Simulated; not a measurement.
A calculation on antifluorite Li2Te returned lattice constant a 6.481 Å, bulk modulus 27.7 GPa, cohesive energy 3.09 eV/atom, formation enthalpy -1.177 eV/atom.

For reference: lattice constant a 6.517 Å (measured, temperature not stated, not corrected to a static lattice; as tabulated in Syrotyuk et al. (2015), arXiv:1510.06546); formation enthalpy -1.229 eV/atom (measured, 298 K, copied from a table, unchecked, no zero-point or thermal correction; as tabulated in Wang et al. (2021), doi:10.1038/s41598-021-94550-5).

**Question.** Which level of theory produced these numbers?
(A) PBEsol
(B) PBEsol-D3(BJ)
(C) RPBE
(D) r²SCAN+rVV10

**Answer.** D, r²SCAN+rVV10

The others give: PBEsol-D3(BJ) 6.300 Å, 31.2 GPa, 3.35 eV/atom, -1.038 eV/atom; RPBE 6.603 Å, 24.2 GPa, 2.73 eV/atom, -1.033 eV/atom; PBEsol 6.444 Å, 27.2 GPa, 3.09 eV/atom, -1.028 eV/atom.

Unless a cell is named, each level is at its own relaxed cell (PBEsol 22.30, PBEsol-D3(BJ) 20.84, r²SCAN+rVV10 22.69, RPBE 23.99 Å³/atom).

Caveats: an element that serves as reference has a cell well above its measured volume (RPBE). The program's density-functional and Hartree–Fock values are scalar-relativistic unless marked +SOC, with PAW data made under PBE.
